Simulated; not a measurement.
Step 12 of a relaxation of a melt-quenched model of amorphous Si60P6O135. It is a model cell: composition and starting density were chosen by hand, and all elements were melted together.

```xyz
201
Lattice="14.1210 -0.1859 -0.0337 -0.1859 14.6770 -0.2005 -0.0337 -0.2005 14.4420" Properties=species:S:1:pos:R:3 pbc="T T T"
Si     5.1883     7.0149     7.6022
Si     6.0117     4.5033     0.7085
Si     9.4149    13.1055     6.7005
Si     4.3716    13.0606     4.1638
Si    12.3876     1.9519     8.4934
Si     5.8355    13.6055    13.6493
Si     5.5672     5.0969     5.2165
Si     2.2333     1.2388     1.7492
Si     0.4567     9.5934     9.4882
Si     5.5571    12.4352     1.6234
Si     3.7341     2.9212    10.1754
Si     7.0503    10.1645     2.9701
Si    12.1973    12.5961     7.6509
Si     5.2359     0.9605     8.6076
Si    13.3535     5.7823     3.1699
Si    12.8919     4.6982     9.9306
Si     4.7464     2.2031     5.9038
Si     6.1872     9.7565     8.1910
Si     8.8987     1.8674     4.7112
Si     7.7800     9.1965     0.0584
Si    10.9596    -0.1757     4.3637
Si     5.1144     8.8440    12.6645
Si     3.1700     5.4897     3.5688
Si     7.1902    10.1301    10.9030
Si     3.7322     5.1222     9.3942
Si    12.8459     9.8052     6.8620
Si     1.5350     9.5178     2.7591
Si    13.5947    11.0399     4.0922
Si     9.3728     6.2418    11.7048
Si     7.7797    14.4570     8.9782
Si    10.9408     3.8307    11.9832
Si     8.1707    10.2427     5.9212
Si     7.8447     4.3975     3.4011
Si    10.3718     5.7736     8.7311
Si     6.9592     6.5115    13.3633
Si     1.5506    13.6063    13.8533
Si     7.9115    13.0262    11.7410
Si     3.0315     5.8379     0.8079
Si    13.8740    14.2279     9.3101
Si     1.2933     6.5920    10.2509
Si    10.9977     1.0271    12.9453
Si     2.4785     0.5253     4.8548
Si     9.9327     1.6399    10.2525
Si     4.7263     1.5853    14.3893
Si     9.7055    13.7996    -0.2554
Si    10.3392     7.9392     6.4494
Si     9.7465     9.1539    12.2815
Si    13.5228     8.0970     1.1780
Si    13.5318    13.9070     5.1001
Si     1.2577     7.1586     4.8738
Si     2.8599    13.8819     9.1300
Si     1.2182     3.9273     2.0915
Si    12.5568    10.5543    11.6918
Si     2.4543     7.4702    12.7099
Si     3.2196     0.7486    11.9153
Si     3.8424    11.5161    13.7744
Si    13.1238    13.6019    12.2017
Si     3.1458    10.7922     8.5638
Si    10.5270     3.4559     6.6810
Si     4.2388     9.9655     3.8774
P     10.5438     5.5617     4.3681
P      6.5243     0.4217     4.2849
P      2.9200     8.7718     6.4555
P     10.0991    12.7568     1.7759
P     -0.3044     8.4904    12.8004
P     11.7416     9.0627     3.0702
O     11.3026     2.6286    13.0435
O      1.6293    14.4870     0.8964
O     12.9411    12.9170     9.0502
O     11.0224    10.0318    11.7544
O      7.7774     6.3379    11.9551
O      0.0097    13.3742    13.4300
O      6.2120     8.1077     8.1787
O      9.2773     2.5944     6.1250
O      2.5253     6.1378     4.9211
O      1.2829    14.1229     8.9196
O      5.6426     9.3524     3.3860
O      1.4008     8.2491     3.7344
O      4.7556     5.3488     3.8381
O      2.6456     1.9894    10.9703
O      8.9174    11.6022     6.3988
O      2.9513     6.5051     2.3138
O     10.0965     3.1885    10.7129
O     12.9652     3.2240     9.2703
O     10.7162    13.2308     7.6668
O     11.0987     1.2660     9.1935
O     11.8207     8.5833     6.5203
O      4.5132     5.1423     0.8076
O      7.7653     0.7791     5.2068
O     10.9366     4.4277     5.3628
O      1.0184     2.3503     1.7338
O      5.5572     7.2577    13.1368
O      7.9072     7.5538    -0.0137
O     13.5565     0.8136     8.5744
O      5.5831     1.6861     7.1954
O      2.7807     6.7940    14.1601
O     10.9326    13.6550     2.7832
O      4.5242    13.3274     2.5757
O      9.1221     8.9812     6.3451
O      0.8744     8.0626     9.7485
O     10.0978     0.5245    14.2080
O     12.4638     0.1784     4.8659
O      2.5942     0.9796     3.3090
O      3.2444    12.3913     8.6083
O      5.0632     2.0286     9.8300
O      9.8584    13.7480     5.2700
O     12.4429    12.1772    11.7943
O      4.1482     4.3948    10.8395
O     14.0080    -0.2908    11.1324
O      5.5964     6.4222     6.1548
O      6.5362    12.9678     0.4333
O      0.9425     0.3299     5.3608
O     13.6466    12.6612     4.0799
O      8.2413    13.4863    10.2081
O      9.1309     9.5644    13.7501
O      3.1363     9.8294     2.6961
O      3.0499    13.7523     4.8043
O     13.9425     4.3104     2.7037
O     11.7043     5.6007     3.3620
O     13.3548     9.8263    12.9627
O     13.3599     7.5209    14.0377
O     12.2103    10.6059     3.3509
O      4.3196    11.4637     4.5331
O      2.3157    12.1660    13.8106
O     14.0357     6.0886     4.6498
O      7.1949    10.3858     9.2743
O      9.7127    11.4612     2.3250
O      8.3015     2.8613     3.5740
O     11.9404    11.0130     7.4548
O      9.2989     5.2722     3.4937
O      1.2650     8.6408    12.9160
O      1.6840     6.3555    11.8029
O      7.2222    11.5747    11.6515
O     12.2895     0.0513    12.9824
O      3.7150     8.9647     5.1485
O      5.8229     2.9414     0.3257
O     10.0526     7.0161     7.7459
O      4.0141    10.0845    13.0968
O      6.8746    14.0633    12.4805
O      5.4538     0.3733     0.2361
O      4.6612    10.2300     8.5920
O      9.9997     4.9972    12.5869
O      3.7367     7.8575     7.3835
O     12.3239     4.4991    11.4420
O      3.4599     1.9253     0.9192
O      6.7092    10.1904     6.7018
O     10.0060     4.3814     7.9032
O     10.1461     0.7320    11.5850
O     10.2153     1.2289     4.0315
O     13.1953    13.2552     6.5463
O      1.9235    10.3757     9.5450
O      6.5340    11.6807     2.6739
O     10.2969     8.8678     3.2775
O      1.8011     4.7345     0.7719
O     11.8284     2.5239     7.0286
O      6.3525    -0.1205     9.0557
O      4.4289    11.5400     0.8611
O      7.9095    10.1797     4.3384
O     12.1606     8.9233     1.4913
O      8.2834    13.9310     7.5251
O      3.1927     3.6606     8.7761
O      5.8579     9.2830    11.2317
O      4.6707    12.6987    12.9712
O      8.9023    13.6611     1.1935
O      4.3845     1.5338    12.7727
O     10.9496    12.8660     0.3990
O      3.2132     1.6660     5.7864
O     13.6745     6.6303     1.8432
O      9.1899    12.9459    12.7798
O      0.7970     9.1284     1.3807
O      6.8832     0.2566     2.8739
O      0.8562    10.8471     3.3692
O     13.6553    10.3602     5.5715
O     11.9637     5.7051     9.0418
O      2.2496     0.0886    13.0143
O      7.7235     9.5198     1.6654
O      2.6352    10.1625     7.0615
O      5.5190     1.6398     4.5419
O      6.9713     4.6371     2.0715
O      1.5387     8.0693     6.2628
O     13.4855    10.1865    10.3822
O      8.5786     9.3493    11.1663
O      2.4135     4.0785     3.2404
O      6.7796     5.0043    13.9506
O      4.8615     3.8258     5.9423
O      0.2654     5.4283     9.8644
O     10.1631     7.5765    12.1896
O      7.1059     4.8426     4.7749
O      9.5342     5.9564    10.0928
O     10.3185     6.8391     5.1693
O      3.3785    14.2008    10.6572
O      3.8235     0.2088     8.3247
O      5.6938    13.8480     4.8503
O      8.5233     1.2878     9.5313
O     13.2412     7.6505    11.5742
O     13.9701     9.3986     7.9450
O      3.7037     8.0677    11.9343
O      6.4130     9.5150    13.7300
O      2.6330     6.2816     9.3684
O     12.7619     8.1797     3.7739
O      5.0045     5.7701     8.6082
```

These are PBE, scalar-relativistic without spin-orbit coupling (plane waves to 420 eV, PAW) values and carry that method's errors. Sampling: the zone centre alone; Fermi-Dirac width 0.02 eV; no spin polarisation.

### Question
Predict the force on each atom.

### Answer

```json
[
 {"atom": "Si1", "Fx": "-0.05", "Fy": "-0.08", "Fz": "-0.01"},
 {"atom": "Si2", "Fx": "-0.01", "Fy": "-0.01", "Fz": "-0.02"},
 {"atom": "Si3", "Fx": "-0.01", "Fy": "0.03", "Fz": "0.09"},
 {"atom": "Si4", "Fx": "-0.02", "Fy": "-0.05", "Fz": "0.06"},
 {"atom": "Si5", "Fx": "0.01", "Fy": "-0.01", "Fz": "-0.02"},
 {"atom": "Si6", "Fx": "0.02", "Fy": "0.00", "Fz": "0.02"},
 {"atom": "Si7", "Fx": "-0.05", "Fy": "0.02", "Fz": "-0.03"},
 {"atom": "Si8", "Fx": "-0.02", "Fy": "0.03", "Fz": "0.02"},
 {"atom": "Si9", "Fx": "-0.06", "Fy": "-0.08", "Fz": "-0.09"},
 {"atom": "Si10", "Fx": "0.01", "Fy": "-0.07", "Fz": "0.07"},
 {"atom": "Si11", "Fx": "0.06", "Fy": "-0.02", "Fz": "0.00"},
 {"atom": "Si12", "Fx": "-0.02", "Fy": "-0.02", "Fz": "0.00"},
 {"atom": "Si13", "Fx": "0.10", "Fy": "0.02", "Fz": "0.01"},
 {"atom": "Si14", "Fx": "0.01", "Fy": "-0.02", "Fz": "-0.03"},
 {"atom": "Si15", "Fx": "-0.04", "Fy": "-0.03", "Fz": "0.04"},
 {"atom": "Si16", "Fx": "0.06", "Fy": "0.08", "Fz": "-0.05"},
 {"atom": "Si17", "Fx": "0.00", "Fy": "-0.02", "Fz": "0.01"},
 {"atom": "Si18", "Fx": "0.00", "Fy": "0.01", "Fz": "0.06"},
 {"atom": "Si19", "Fx": "0.02", "Fy": "0.12", "Fz": "0.02"},
 {"atom": "Si20", "Fx": "-0.02", "Fy": "-0.03", "Fz": "0.05"},
 {"atom": "Si21", "Fx": "0.09", "Fy": "0.09", "Fz": "0.11"},
 {"atom": "Si22", "Fx": "0.08", "Fy": "0.02", "Fz": "0.05"},
 {"atom": "Si23", "Fx": "0.04", "Fy": "-0.09", "Fz": "-0.01"},
 {"atom": "Si24", "Fx": "-0.05", "Fy": "-0.02", "Fz": "-0.03"},
 {"atom": "Si25", "Fx": "-0.02", "Fy": "0.05", "Fz": "0.03"},
 {"atom": "Si26", "Fx": "0.06", "Fy": "0.03", "Fz": "-0.12"},
 {"atom": "Si27", "Fx": "0.27", "Fy": "0.20", "Fz": "0.10"},
 {"atom": "Si28", "Fx": "-0.07", "Fy": "-0.11", "Fz": "-0.04"},
 {"atom": "Si29", "Fx": "0.01", "Fy": "0.05", "Fz": "-0.04"},
 {"atom": "Si30", "Fx": "0.00", "Fy": "0.05", "Fz": "0.01"},
 {"atom": "Si31", "Fx": "-0.01", "Fy": "-0.01", "Fz": "0.01"},
 {"atom": "Si32", "Fx": "-0.09", "Fy": "0.06", "Fz": "-0.02"},
 {"atom": "Si33", "Fx": "0.08", "Fy": "0.06", "Fz": "0.01"},
 {"atom": "Si34", "Fx": "0.04", "Fy": "-0.04", "Fz": "-0.05"},
 {"atom": "Si35", "Fx": "0.02", "Fy": "0.03", "Fz": "0.04"},
 {"atom": "Si36", "Fx": "-0.01", "Fy": "-0.05", "Fz": "-0.04"},
 {"atom": "Si37", "Fx": "-0.06", "Fy": "0.05", "Fz": "-0.07"},
 {"atom": "Si38", "Fx": "0.05", "Fy": "0.03", "Fz": "0.00"},
 {"atom": "Si39", "Fx": "0.02", "Fy": "0.03", "Fz": "0.02"},
 {"atom": "Si40", "Fx": "0.05", "Fy": "0.10", "Fz": "-0.12"},
 {"atom": "Si41", "Fx": "0.01", "Fy": "-0.05", "Fz": "0.03"},
 {"atom": "Si42", "Fx": "-0.01", "Fy": "-0.06", "Fz": "0.02"},
 {"atom": "Si43", "Fx": "0.02", "Fy": "-0.04", "Fz": "0.01"},
 {"atom": "Si44", "Fx": "-0.04", "Fy": "0.04", "Fz": "0.02"},
 {"atom": "Si45", "Fx": "-0.02", "Fy": "0.40", "Fz": "-0.58"},
 {"atom": "Si46", "Fx": "0.07", "Fy": "-0.05", "Fz": "0.02"},
 {"atom": "Si47", "Fx": "-0.03", "Fy": "-0.01", "Fz": "-0.02"},
 {"atom": "Si48", "Fx": "0.04", "Fy": "0.08", "Fz": "-0.08"},
 {"atom": "Si49", "Fx": "0.02", "Fy": "0.04", "Fz": "0.04"},
 {"atom": "Si50", "Fx": "0.06", "Fy": "0.04", "Fz": "-0.02"},
 {"atom": "Si51", "Fx": "0.02", "Fy": "0.04", "Fz": "0.00"},
 {"atom": "Si52", "Fx": "0.00", "Fy": "-0.01", "Fz": "0.00"},
 {"atom": "Si53", "Fx": "-0.03", "Fy": "0.01", "Fz": "0.02"},
 {"atom": "Si54", "Fx": "0.02", "Fy": "0.06", "Fz": "-0.01"},
 {"atom": "Si55", "Fx": "0.04", "Fy": "0.02", "Fz": "-0.07"},
 {"atom": "Si56", "Fx": "-0.03", "Fy": "-0.04", "Fz": "0.08"},
 {"atom": "Si57", "Fx": "-0.02", "Fy": "0.00", "Fz": "-0.03"},
 {"atom": "Si58", "Fx": "-0.08", "Fy": "0.04", "Fz": "-0.02"},
 {"atom": "Si59", "Fx": "0.11", "Fy": "0.08", "Fz": "-0.03"},
 {"atom": "Si60", "Fx": "-0.08", "Fy": "-0.01", "Fz": "-0.09"},
 {"atom": "P61", "Fx": "0.11", "Fy": "-0.06", "Fz": "0.05"},
 {"atom": "P62", "Fx": "-0.06", "Fy": "0.00", "Fz": "0.04"},
 {"atom": "P63", "Fx": "-0.03", "Fy": "0.02", "Fz": "-0.02"},
 {"atom": "P64", "Fx": "0.08", "Fy": "-0.61", "Fz": "0.79"},
 {"atom": "P65", "Fx": "-0.07", "Fy": "0.02", "Fz": "-0.07"},
 {"atom": "P66", "Fx": "0.01", "Fy": "0.13", "Fz": "-0.20"},
 {"atom": "O67", "Fx": "-0.01", "Fy": "0.02", "Fz": "0.00"},
 {"atom": "O68", "Fx": "-0.01", "Fy": "-0.03", "Fz": "0.01"},
 {"atom": "O69", "Fx": "-0.04", "Fy": "0.00", "Fz": "-0.04"},
 {"atom": "O70", "Fx": "0.01", "Fy": "0.02", "Fz": "0.05"},
 {"atom": "O71", "Fx": "-0.01", "Fy": "-0.01", "Fz": "-0.02"},
 {"atom": "O72", "Fx": "0.02", "Fy": "0.02", "Fz": "0.01"},
 {"atom": "O73", "Fx": "0.02", "Fy": "0.04", "Fz": "0.03"},
 {"atom": "O74", "Fx": "-0.04", "Fy": "-0.04", "Fz": "-0.05"},
 {"atom": "O75", "Fx": "-0.05", "Fy": "0.07", "Fz": "0.03"},
 {"atom": "O76", "Fx": "-0.04", "Fy": "-0.06", "Fz": "0.01"},
 {"atom": "O77", "Fx": "0.06", "Fy": "0.01", "Fz": "0.01"},
 {"atom": "O78", "Fx": "-0.08", "Fy": "-0.18", "Fz": "0.15"},
 {"atom": "O79", "Fx": "-0.01", "Fy": "-0.01", "Fz": "0.01"},
 {"atom": "O80", "Fx": "-0.01", "Fy": "-0.02", "Fz": "0.01"},
 {"atom": "O81", "Fx": "0.02", "Fy": "-0.05", "Fz": "-0.02"},
 {"atom": "O82", "Fx": "-0.01", "Fy": "0.06", "Fz": "-0.03"},
 {"atom": "O83", "Fx": "0.01", "Fy": "0.02", "Fz": "0.02"},
 {"atom": "O84", "Fx": "0.01", "Fy": "-0.08", "Fz": "-0.01"},
 {"atom": "O85", "Fx": "-0.04", "Fy": "0.01", "Fz": "-0.04"},
 {"atom": "O86", "Fx": "0.03", "Fy": "0.00", "Fz": "-0.04"},
 {"atom": "O87", "Fx": "-0.08", "Fy": "-0.04", "Fz": "0.09"},
 {"atom": "O88", "Fx": "-0.02", "Fy": "0.00", "Fz": "0.00"},
 {"atom": "O89", "Fx": "-0.02", "Fy": "-0.02", "Fz": "0.00"},
 {"atom": "O90", "Fx": "-0.06", "Fy": "-0.08", "Fz": "0.02"},
 {"atom": "O91", "Fx": "0.00", "Fy": "-0.02", "Fz": "-0.01"},
 {"atom": "O92", "Fx": "0.02", "Fy": "0.01", "Fz": "0.01"},
 {"atom": "O93", "Fx": "0.00", "Fy": "-0.01", "Fz": "-0.04"},
 {"atom": "O94", "Fx": "-0.02", "Fy": "0.02", "Fz": "0.01"},
 {"atom": "O95", "Fx": "0.01", "Fy": "0.00", "Fz": "0.02"},
 {"atom": "O96", "Fx": "-0.02", "Fy": "-0.08", "Fz": "0.05"},
 {"atom": "O97", "Fx": "0.04", "Fy": "0.08", "Fz": "-0.06"},
 {"atom": "O98", "Fx": "0.02", "Fy": "0.02", "Fz": "-0.05"},
 {"atom": "O99", "Fx": "-0.01", "Fy": "-0.05", "Fz": "-0.06"},
 {"atom": "O100", "Fx": "0.04", "Fy": "0.05", "Fz": "0.03"},
 {"atom": "O101", "Fx": "0.03", "Fy": "-0.01", "Fz": "0.02"},
 {"atom": "O102", "Fx": "-0.07", "Fy": "-0.03", "Fz": "-0.01"},
 {"atom": "O103", "Fx": "0.00", "Fy": "0.02", "Fz": "-0.03"},
 {"atom": "O104", "Fx": "0.04", "Fy": "-0.01", "Fz": "0.02"},
 {"atom": "O105", "Fx": "-0.05", "Fy": "0.03", "Fz": "0.02"},
 {"atom": "O106", "Fx": "0.00", "Fy": "-0.04", "Fz": "-0.07"},
 {"atom": "O107", "Fx": "0.00", "Fy": "0.02", "Fz": "-0.01"},
 {"atom": "O108", "Fx": "0.00", "Fy": "-0.03", "Fz": "0.00"},
 {"atom": "O109", "Fx": "-0.01", "Fy": "0.01", "Fz": "0.02"},
 {"atom": "O110", "Fx": "0.00", "Fy": "0.03", "Fz": "0.03"},
 {"atom": "O111", "Fx": "-0.07", "Fy": "0.02", "Fz": "-0.03"},
 {"atom": "O112", "Fx": "-0.01", "Fy": "0.00", "Fz": "0.01"},
 {"atom": "O113", "Fx": "0.04", "Fy": "0.11", "Fz": "-0.04"},
 {"atom": "O114", "Fx": "-0.02", "Fy": "-0.02", "Fz": "0.05"},
 {"atom": "O115", "Fx": "0.05", "Fy": "0.02", "Fz": "0.02"},
 {"atom": "O116", "Fx": "-0.02", "Fy": "0.00", "Fz": "0.04"},
 {"atom": "O117", "Fx": "0.01", "Fy": "0.02", "Fz": "-0.01"},
 {"atom": "O118", "Fx": "0.02", "Fy": "-0.03", "Fz": "0.00"},
 {"atom": "O119", "Fx": "0.02", "Fy": "0.01", "Fz": "-0.04"},
 {"atom": "O120", "Fx": "-0.01", "Fy": "0.02", "Fz": "0.01"},
 {"atom": "O121", "Fx": "0.01", "Fy": "-0.01", "Fz": "0.03"},
 {"atom": "O122", "Fx": "0.01", "Fy": "-0.03", "Fz": "-0.02"},
 {"atom": "O123", "Fx": "0.00", "Fy": "0.01", "Fz": "0.03"},
 {"atom": "O124", "Fx": "0.00", "Fy": "0.03", "Fz": "0.00"},
 {"atom": "O125", "Fx": "0.02", "Fy": "-0.04", "Fz": "0.01"},
 {"atom": "O126", "Fx": "-0.02", "Fy": "-0.01", "Fz": "0.01"},
 {"atom": "O127", "Fx": "-0.03", "Fy": "0.02", "Fz": "-0.08"},
 {"atom": "O128", "Fx": "0.03", "Fy": "-0.05", "Fz": "0.04"},
 {"atom": "O129", "Fx": "-0.02", "Fy": "-0.01", "Fz": "0.04"},
 {"atom": "O130", "Fx": "-0.14", "Fy": "-0.05", "Fz": "-0.05"},
 {"atom": "O131", "Fx": "0.03", "Fy": "-0.03", "Fz": "0.01"},
 {"atom": "O132", "Fx": "0.02", "Fy": "-0.01", "Fz": "0.12"},
 {"atom": "O133", "Fx": "0.01", "Fy": "-0.01", "Fz": "0.03"},
 {"atom": "O134", "Fx": "-0.01", "Fy": "-0.01", "Fz": "0.00"},
 {"atom": "O135", "Fx": "0.02", "Fy": "0.00", "Fz": "-0.02"},
 {"atom": "O136", "Fx": "0.04", "Fy": "0.01", "Fz": "0.01"},
 {"atom": "O137", "Fx": "0.01", "Fy": "0.10", "Fz": "0.00"},
 {"atom": "O138", "Fx": "0.00", "Fy": "0.04", "Fz": "-0.02"},
 {"atom": "O139", "Fx": "0.04", "Fy": "-0.02", "Fz": "0.00"},
 {"atom": "O140", "Fx": "-0.01", "Fy": "-0.04", "Fz": "-0.03"},
 {"atom": "O141", "Fx": "0.07", "Fy": "-0.04", "Fz": "-0.01"},
 {"atom": "O142", "Fx": "0.01", "Fy": "-0.02", "Fz": "0.00"},
 {"atom": "O143", "Fx": "0.02", "Fy": "-0.03", "Fz": "-0.01"},
 {"atom": "O144", "Fx": "0.01", "Fy": "-0.01", "Fz": "0.04"},
 {"atom": "O145", "Fx": "0.02", "Fy": "0.01", "Fz": "-0.02"},
 {"atom": "O146", "Fx": "0.03", "Fy": "0.00", "Fz": "-0.03"},
 {"atom": "O147", "Fx": "-0.01", "Fy": "0.05", "Fz": "0.00"},
 {"atom": "O148", "Fx": "-0.01", "Fy": "0.00", "Fz": "0.01"},
 {"atom": "O149", "Fx": "0.00", "Fy": "-0.02", "Fz": "-0.01"},
 {"atom": "O150", "Fx": "-0.03", "Fy": "-0.04", "Fz": "0.01"},
 {"atom": "O151", "Fx": "0.05", "Fy": "0.03", "Fz": "0.01"},
 {"atom": "O152", "Fx": "-0.05", "Fy": "0.06", "Fz": "-0.04"},
 {"atom": "O153", "Fx": "0.01", "Fy": "-0.09", "Fz": "0.13"},
 {"atom": "O154", "Fx": "-0.01", "Fy": "0.01", "Fz": "-0.02"},
 {"atom": "O155", "Fx": "0.00", "Fy": "0.02", "Fz": "0.04"},
 {"atom": "O156", "Fx": "-0.01", "Fy": "-0.01", "Fz": "0.01"},
 {"atom": "O157", "Fx": "0.00", "Fy": "0.01", "Fz": "-0.04"},
 {"atom": "O158", "Fx": "0.08", "Fy": "0.06", "Fz": "0.05"},
 {"atom": "O159", "Fx": "-0.25", "Fy": "0.15", "Fz": "0.05"},
 {"atom": "O160", "Fx": "0.01", "Fy": "-0.03", "Fz": "-0.06"},
 {"atom": "O161", "Fx": "-0.01", "Fy": "-0.03", "Fz": "-0.01"},
 {"atom": "O162", "Fx": "0.00", "Fy": "0.02", "Fz": "-0.04"},
 {"atom": "O163", "Fx": "0.01", "Fy": "0.00", "Fz": "-0.03"},
 {"atom": "O164", "Fx": "0.01", "Fy": "0.08", "Fz": "-0.04"},
 {"atom": "O165", "Fx": "0.00", "Fy": "0.01", "Fz": "0.01"},
 {"atom": "O166", "Fx": "-0.06", "Fy": "0.03", "Fz": "-0.10"},
 {"atom": "O167", "Fx": "0.02", "Fy": "0.03", "Fz": "0.00"},
 {"atom": "O168", "Fx": "0.03", "Fy": "-0.21", "Fz": "0.06"},
 {"atom": "O169", "Fx": "0.01", "Fy": "-0.07", "Fz": "-0.04"},
 {"atom": "O170", "Fx": "-0.05", "Fy": "0.00", "Fz": "-0.21"},
 {"atom": "O171", "Fx": "0.02", "Fy": "0.00", "Fz": "-0.01"},
 {"atom": "O172", "Fx": "0.00", "Fy": "-0.05", "Fz": "0.01"},
 {"atom": "O173", "Fx": "0.06", "Fy": "0.06", "Fz": "0.10"},
 {"atom": "O174", "Fx": "-0.01", "Fy": "-0.03", "Fz": "0.01"},
 {"atom": "O175", "Fx": "-0.01", "Fy": "-0.03", "Fz": "0.05"},
 {"atom": "O176", "Fx": "-0.03", "Fy": "0.00", "Fz": "-0.09"},
 {"atom": "O177", "Fx": "0.00", "Fy": "0.01", "Fz": "0.03"},
 {"atom": "O178", "Fx": "0.01", "Fy": "0.00", "Fz": "-0.01"},
 {"atom": "O179", "Fx": "-0.02", "Fy": "0.00", "Fz": "-0.04"},
 {"atom": "O180", "Fx": "-0.02", "Fy": "-0.03", "Fz": "-0.03"},
 {"atom": "O181", "Fx": "0.02", "Fy": "0.03", "Fz": "0.00"},
 {"atom": "O182", "Fx": "0.03", "Fy": "-0.03", "Fz": "-0.02"},
 {"atom": "O183", "Fx": "0.01", "Fy": "0.02", "Fz": "0.01"},
 {"atom": "O184", "Fx": "0.00", "Fy": "-0.01", "Fz": "0.02"},
 {"atom": "O185", "Fx": "0.01", "Fy": "-0.02", "Fz": "0.00"},
 {"atom": "O186", "Fx": "-0.18", "Fy": "-0.10", "Fz": "-0.02"},
 {"atom": "O187", "Fx": "-0.01", "Fy": "-0.02", "Fz": "0.01"},
 {"atom": "O188", "Fx": "0.02", "Fy": "0.01", "Fz": "0.03"},
 {"atom": "O189", "Fx": "-0.02", "Fy": "-0.03", "Fz": "0.05"},
 {"atom": "O190", "Fx": "-0.09", "Fy": "0.05", "Fz": "-0.03"},
 {"atom": "O191", "Fx": "-0.01", "Fy": "0.01", "Fz": "0.01"},
 {"atom": "O192", "Fx": "0.00", "Fy": "0.01", "Fz": "0.00"},
 {"atom": "O193", "Fx": "0.01", "Fy": "0.01", "Fz": "-0.01"},
 {"atom": "O194", "Fx": "-0.02", "Fy": "-0.02", "Fz": "-0.01"},
 {"atom": "O195", "Fx": "0.02", "Fy": "0.00", "Fz": "0.03"},
 {"atom": "O196", "Fx": "-0.02", "Fy": "-0.05", "Fz": "0.06"},
 {"atom": "O197", "Fx": "0.01", "Fy": "0.00", "Fz": "0.00"},
 {"atom": "O198", "Fx": "-0.05", "Fy": "-0.03", "Fz": "-0.02"},
 {"atom": "O199", "Fx": "0.01", "Fy": "-0.03", "Fz": "-0.02"},
 {"atom": "O200", "Fx": "0.04", "Fy": "0.02", "Fz": "0.08"},
 {"atom": "O201", "Fx": "0.03", "Fy": "0.05", "Fz": "-0.03"}
]
```
(forces in eV/Å)
